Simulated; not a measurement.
A structure of (MgO)3/(TiN)3 rock salt (001) superlattice on MgO off equilibrium:

```xyz
12
Lattice="3.0078 0.0000 0.0000 0.0000 3.0078 0.0000 0.0000 0.0000 12.7608" Properties=species:S:1:pos:R:3 pbc="T T T"
Mg     0.0000     0.0000     0.0000
O      1.5039     1.5039     0.0000
Mg     1.5039     1.5039     2.1268
O      0.0000     0.0000     2.1268
Mg     0.0000     0.0000     4.2536
O      1.5039     1.5039     4.2536
Ti     1.5039     1.5039     6.3804
N      0.0000     0.0000     6.3804
Ti     0.0000     0.0000     8.5072
N      1.5039     1.5039     8.5072
Ti     1.5039     1.5039    10.6340
N      0.0000     0.0000    10.6340
```

Computed with PBE (plane waves to 420 eV, PAW). No spin–orbit coupling; the runs are not spin-polarised. Its k-point mesh 12×12×3, Fermi–Dirac width 0.05 eV.

### Question
What forces act on the atoms (eV/Å, in the order given), and what is the pressure?

### Answer
```csv
atom,Fx,Fy,Fz
Mg1,0.000,0.000,-0.001
O2,0.000,0.000,0.765
Mg3,0.000,0.000,0.000
O4,0.000,0.000,0.000
Mg5,0.000,0.000,0.001
O6,0.000,0.000,-0.765
Ti7,0.000,0.000,2.230
N8,0.000,0.000,-0.881
Ti9,0.000,0.000,0.000
N10,0.000,0.000,0.000
Ti11,0.000,0.000,-2.230
N12,0.000,0.000,0.881
```

Pressure: 0.09 GPa.
